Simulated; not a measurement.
A run of Na (−2 GPa) with PBEsol (plane waves to 420 eV, PAW, spin-orbit coupling left out).

Input:
```yaml
crystal:
  lattice:
    - [-2.2096163837, 2.2096163837, 2.2096163837]
    - [2.2096163837, -2.2096163837, 2.2096163837]
    - [2.2096163837, 2.2096163837, -2.2096163837]
  atoms:
    - { symbol: Na, position: [0, 0, 0] }
basis: { ecutwfc: 420, ecutrho_ratio: 4, xc_grid: 2, fft_grid_basis: typed }
kpoints: { mp_grid: { grid: [16, 16, 16] } }
hamiltonian:
  xc: pbesol
  dispersion: none
  pseudopotentials: { kind: paw }
scf: { occupations: { method: fermi_dirac, width: 0.05 } }
relax: { f_tol: 0.01, max_steps: 60, cell: { stress_tol: 0.02, p_target: -2.0 } }
output: { forces: true, stress: true }
checkpoint: { write: state.ck, write_every: 1000 }
```

Last progress lines:
```
SCF iter   2: F=—  HF=-1473.899084 eV  |F-HF|=—  |Δ(HF+E_count)|=   1.10e-4  Δρ=2.40e-4  dr2=3.50e-4  ethr=4.80e-6  ⟨swp⟩=2.0  Hψ=2550  notcnv=0
SCF iter   3: F=—  HF=-1473.898795 eV  |F-HF|=—  |Δ(HF+E_count)|=   2.89e-4  Δρ=1.54e-5  dr2=1.97e-6  ethr=3.89e-6  ⟨swp⟩=2.0  Hψ=1885  notcnv=0
SCF iter   4: F=—  HF=-1473.899038 eV  |F-HF|=—  |Δ(HF+E_count)|=   2.43e-4  Δρ=2.40e-6  dr2=6.42e-7  ethr=2.19e-8  ⟨swp⟩=2.0  Hψ=1885  notcnv=0
SCF iter   5: F=—  HF=-1473.899045 eV  |F-HF|=—  |Δ(HF+E_count)|=   6.84e-6  Δρ=8.00e-7  dr2=4.92e-8  ethr=7.14e-9  ⟨swp⟩=2.0  Hψ=1450  notcnv=0
SCF iter   6: F=—  HF=-1473.899045 eV  |F-HF|=—  |Δ(HF+E_count)|=   2.89e-9  Δρ=1.90e-7  dr2=1.97e-10  ethr=5.47e-10  ⟨swp⟩=2.0  Hψ=1450  notcnv=0
SCF iter   7: F=-1473.899045 eV  HF=-1473.899045 eV  |F-HF|=6.82e-13  |Δ(HF+E_count)|=  1.67e-10  Δρ=6.33e-9  dr2=5.51e-13  ethr=1.00e-12  ⟨swp⟩=5.0  Hψ=5504  notcnv=0
```

### Question
How did this run end?

### Answer
The run did not converge; its last values are not results. The program's message: variable-cell relaxation did not converge after 60 `relax_step` rows, as none of its last 4 fresh-basis SCF(s) at a relaxed cell met both thresholds with a finite energy. The last misses `relax.cell.stress_tol`: largest allowed force component 0.00e0 eV/Å (`relax.f_tol` 1.00e-2 eV/Å), stress off the target 1.99 GPa (allowed: 0.02 GPa). The force on the only atom is zero by symmetry and says nothing about convergence. The cell kept growing, from 43 to 1394 Å³ per atom: bcc Na could not hold a tension of 2 GPa in this calculation and was pulled apart. No energy, gap or geometry from it is taken as a result.
